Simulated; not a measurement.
Cell and atoms of amorphous zirconia (Zr₂₄O₄₈): The frame is taken from the quench, at a set temperature of 300 K (mean kinetic temperature of the stretch 323 K), run with the CHGNet potential and a short-range wall. O atoms were pushed apart under 1.9 Å during the dynamics, to hinder bonds among them. The volume is set by the preparation, not predicted. It is a model cell: composition and starting density were chosen by hand, and all elements were melted together. The stretch lasted under a few ps.

```
CELL_PARAMETERS angstrom
      9.99170     0.00000     0.00000
      0.00000     9.99170     0.00000
      0.00000     0.00000     9.99170
ATOMIC_POSITIONS crystal
  Zr 0.79561 0.08910 0.66914
  Zr 0.04764 0.17852 0.90430
  Zr 0.73107 0.80949 0.26446
  Zr 0.55476 0.92221 0.98096
  Zr 0.01438 0.35079 0.59906
  Zr 0.31525 0.19959 0.13042
  Zr 0.13773 0.81205 0.89642
  Zr 0.17557 0.03605 0.63174
  Zr 0.60802 0.47768 0.22039
  Zr 0.67163 0.73230 0.61717
  Zr 0.94522 0.61010 0.32305
  Zr 0.33131 0.63827 0.25453
  Zr 0.43799 0.63215 0.90221
  Zr 0.12605 0.89563 0.24903
  Zr 0.67656 0.17337 0.35157
  Zr 0.69560 0.20041 0.99412
  Zr 0.26894 0.64140 0.61300
  Zr 0.44477 0.15347 0.75761
  Zr 0.76176 0.63843 0.93338
  Zr 0.99177 0.28798 0.24832
  Zr 0.62605 0.39206 0.63222
  Zr 0.42962 0.94445 0.41916
  Zr 0.10978 0.49916 0.96200
  Zr 0.35278 0.33093 0.42444
  O  0.93029 0.83206 0.26829
  O  0.72835 0.81366 0.04094
  O  0.34548 0.53521 0.43457
  O  0.19719 0.83872 0.67739
  O  0.04207 0.36497 0.80546
  O  0.45397 0.12423 0.99118
  O  0.44065 0.31856 0.61754
  O  0.36997 0.83922 0.94064
  O  0.63593 0.96211 0.37062
  O  0.59306 0.29168 0.82072
  O  0.38042 0.05703 0.58757
  O  0.78086 0.68609 0.43577
  O  0.60624 0.75985 0.83870
  O  0.44861 0.57135 0.70956
  O  0.97117 0.64782 0.92312
  O  0.63697 0.14537 0.55755
  O  0.60693 0.37404 0.41539
  O  0.79461 0.88457 0.65230
  O  0.70729 0.30010 0.17897
  O  0.40575 0.39723 0.21139
  O  0.94591 0.43102 0.40576
  O  0.14210 0.77357 0.09005
  O  0.34176 0.85195 0.26789
  O  0.14188 0.68502 0.33861
  O  0.99157 0.13638 0.65255
  O  0.29686 0.58141 0.04897
  O  0.93068 0.21191 0.06937
  O  0.68140 0.04333 0.11846
  O  0.59476 0.53109 0.99627
  O  0.02749 0.48752 0.15921
  O  0.16529 0.03931 0.10307
  O  0.24834 0.14020 0.79213
  O  0.73092 0.56300 0.70989
  O  0.19326 0.97382 0.43073
  O  0.18011 0.27514 0.28997
  O  0.81474 0.31478 0.63544
  O  0.78146 0.60275 0.18084
  O  0.22174 0.61926 0.81834
  O  0.10595 0.54137 0.58274
  O  0.18737 0.31082 0.00600
  O  0.83405 0.15195 0.86310
  O  0.04826 0.97950 0.85719
  O  0.54557 0.66948 0.26898
  O  0.87973 0.15982 0.36933
  O  0.44267 0.15173 0.31416
  O  0.61239 0.02767 0.82024
  O  0.48715 0.77295 0.52732
  O  0.19160 0.25451 0.54479
```

These are PBE, scalar-relativistic without spin-orbit coupling (plane waves to 420 eV, PAW) values and carry that method's errors. Sampling: the zone centre alone; Fermi-Dirac width 0.02 eV; no spin polarisation.

Problem. What static pressure (without the ions' kinetic part) does the frame have on this sampling and cutoff?

Solution. -4.85 GPa

Problem. List the forces that the calculation returns.

Solution. 
| atom | Fx | Fy | Fz |
|---|---|---|---|
| Zr1 | -0.54 | -0.39 | 1.11 |
| Zr2 | -0.25 | -0.78 | 0.09 |
| Zr3 | -0.29 | 0.27 | -0.98 |
| Zr4 | 0.75 | 0.84 | -1.38 |
| Zr5 | 0.79 | 0.48 | -0.22 |
| Zr6 | -1.26 | -0.43 | -0.24 |
| Zr7 | 0.68 | -0.23 | 0.47 |
| Zr8 | -0.65 | 0.09 | -1.48 |
| Zr9 | 0.03 | 0.11 | 0.25 |
| Zr10 | -0.18 | 1.45 | -0.41 |
| Zr11 | 2.06 | -0.46 | -0.75 |
| Zr12 | -1.32 | 0.30 | -0.80 |
| Zr13 | -1.71 | 0.19 | -1.21 |
| Zr14 | 0.38 | 0.32 | -0.08 |
| Zr15 | 0.35 | -1.02 | 0.00 |
| Zr16 | 0.50 | -0.77 | -0.09 |
| Zr17 | -0.57 | 0.56 | 0.20 |
| Zr18 | 0.80 | 0.68 | -0.44 |
| Zr19 | -0.14 | 1.67 | 0.71 |
| Zr20 | -0.57 | 0.49 | -0.38 |
| Zr21 | 1.21 | -0.63 | 1.02 |
| Zr22 | -0.26 | 0.77 | 1.45 |
| Zr23 | 0.93 | 0.06 | 0.88 |
| Zr24 | -0.78 | -1.41 | 0.89 |
| O25 | -0.94 | 0.05 | 0.19 |
| O26 | -0.39 | -1.05 | 0.85 |
| O27 | -0.13 | -0.19 | -0.09 |
| O28 | 0.55 | -1.16 | 0.12 |
| O29 | -0.13 | 0.65 | 0.74 |
| O30 | -0.18 | 0.55 | 0.76 |
| O31 | -1.07 | -0.46 | -0.39 |
| O32 | 0.61 | -0.98 | -0.16 |
| O33 | -0.10 | -0.89 | -0.57 |
| O34 | 0.25 | 0.48 | 0.11 |
| O35 | 0.61 | -0.98 | 0.26 |
| O36 | -0.63 | 0.28 | -0.01 |
| O37 | 0.13 | -1.00 | 0.12 |
| O38 | 0.05 | 0.01 | 0.09 |
| O39 | -1.26 | 0.23 | -0.65 |
| O40 | 0.24 | 0.44 | -0.27 |
| O41 | -0.11 | 0.70 | -0.71 |
| O42 | -0.53 | -0.15 | -0.26 |
| O43 | -0.46 | 1.08 | -0.14 |
| O44 | 1.01 | 0.60 | 0.21 |
| O45 | -0.26 | -0.80 | -0.05 |
| O46 | -0.20 | 0.19 | -0.57 |
| O47 | 0.36 | -1.25 | -0.89 |
| O48 | 0.46 | 0.06 | 0.08 |
| O49 | 0.83 | -0.33 | -0.13 |
| O50 | 1.16 | -0.58 | 0.96 |
| O51 | 0.06 | 0.75 | 0.66 |
| O52 | -0.97 | -0.04 | -0.23 |
| O53 | 0.43 | -0.25 | 0.51 |
| O54 | -0.36 | -0.30 | -0.36 |
| O55 | 1.22 | 1.96 | 1.07 |
| O56 | 0.01 | 0.22 | 0.96 |
| O57 | -0.03 | 0.35 | 0.77 |
| O58 | 0.04 | 0.05 | -0.21 |
| O59 | 1.56 | -0.51 | -0.39 |
| O60 | -0.50 | 0.18 | -0.32 |
| O61 | 0.15 | -0.48 | 0.02 |
| O62 | 0.14 | 0.03 | 0.52 |
| O63 | 0.22 | -0.35 | 0.51 |
| O64 | 0.93 | -0.81 | 0.82 |
| O65 | 0.28 | -0.08 | -0.91 |
| O66 | 0.06 | -0.51 | -0.26 |
| O67 | -0.87 | -0.23 | -0.79 |
| O68 | -1.01 | 0.38 | -0.44 |
| O69 | -0.39 | 0.08 | 0.06 |
| O70 | -0.51 | -0.01 | 0.12 |
| O71 | -0.16 | 1.05 | 0.10 |
| O72 | -0.16 | 0.87 | -0.47 |
(forces in eV/Å)
